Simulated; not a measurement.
A bare Cu wire, cut from fcc Cu along [100] with 13 atoms a period and collapsed on relaxation to a body-centred tetragonal packing, is stretched and compressed along its axis from its relaxed period of 2.564 Å, atoms relaxed at each length.

The numbers are results of PBE (plane waves to 420 eV, PAW), not measurements. Mesh 1×1×18. No spin polarisation. Periodic along z alone, with about 10 Å of vacuum beside it. An idealised model: the relaxed period is far shorter than the cubic lattice constant of fcc Cu, so the strains and forces are those of the collapsed wire, not of an fcc one. Only distortions within the start's symmetry and period were free. Buckling under compression is shut out by symmetry and the short period. Energies are free energies at a Fermi–Dirac width of 0.05 eV, from the unstrained cell.

```tsv
strain (%)	energy (meV a period)	axial force (nN)
-3.0	+66	-3.04
-1.5	___	___
0.0	0	-0.03
+1.5	___	___
+3.0	+47	+1.87
+6.0	+173	+3.11
```

**Question.** Complete the blanks.

**Answer.** 
- -1.5, energy (meV a period): +15
- -1.5, axial force (nN): -1.31
- +1.5, energy (meV a period): +12
- +1.5, axial force (nN): +1.00
